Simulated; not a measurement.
Consider BN in the wurtzite structure (space group P6_3mc, No. 186; a = 2.523 Å, c = 4.175 Å). Axes: x lies along a and z along c of the hexagonal cell.

Method: LDA, PAW, cutoff 420 eV, no spin-orbit coupling.

It is then changed as follows: uniaxial strain ε_zz = +0.60 %, all other strain components held at zero; the atoms keep their fractional coordinates, which leaves forces of only about 0.004 eV/Å.

### Question
Predict the stress tensor and what it implies for the stiffness.

### Answer
Stress of the strained cell less that of the base (GPa, compression positive):
```
  -0.37    0.00    0.00
   0.00   -0.37    0.00
   0.00    0.00   -6.42
```

Then −Δσ_ii/ε with ε = 0.0060 gives clamped-ion elastic constants: C33 ≈ 1070 GPa, C13 ≈ 62 GPa and C23 ≈ 62 GPa.

Stability against distortions was not tested.
